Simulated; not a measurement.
Functionals compared on NH2 on the 1x1 (100) surface of rock-salt MgO (cut with top plane Mg + O), one in a 2x2 cell, started at the site 'bridge Mg-O (span 2.1 Å)', in the program (plane waves, PAW). The structure was relaxed with PBE; the other rows are single points on it, each with its references at the same level. Cutoff 420 eV (500 eV for r2SCAN). The points keep PBE's geometry, so the relaxation that RPBE or r2SCAN would itself give is left out.

Host crystal: rock-salt MgO, with a band gap (PBE, scalar-relativistic without spin-orbit coupling).

Set-up: 35 atoms, 6.4 Å thick at the start under the adsorbate (thin: gaps and levels are the slab's own); mesh 3x3x1; 0.01 eV smearing; dipole correction on; 16 atoms held, the rest relaxed; no symmetry held; spin-polarised, ending with about 1.0 μB a cell; orders that need a larger cell were not tried, no spin-orbit, no U, no dispersion correction. At the end it is bonded to Mg. In PBE it is, or lies within 0.03 eV of, the lowest of the starts that converged. These notes are the PBE run's. RPBE: The program's check for a lower electronic state was not made. r2SCAN: The program's check for a lower electronic state was not made. Adsorption energies are against NH3(g) − ½ H2(g). A negative adsorption energy means that the adsorbate is more stable on the surface than in its reference.

| functional | adsorption energy (eV) | magnetic moment of the cell (μB) | rough cost of the single point |
|---|---|---|---|
| PBE | 2.04 | 1.00 | – |
| RPBE | 2.07 | 1.00 | roughly 4 core-minutes |
| r2SCAN | 1.88 | 1.00 | around 7 core-minutes (rough) |

The program is a first-principles code.
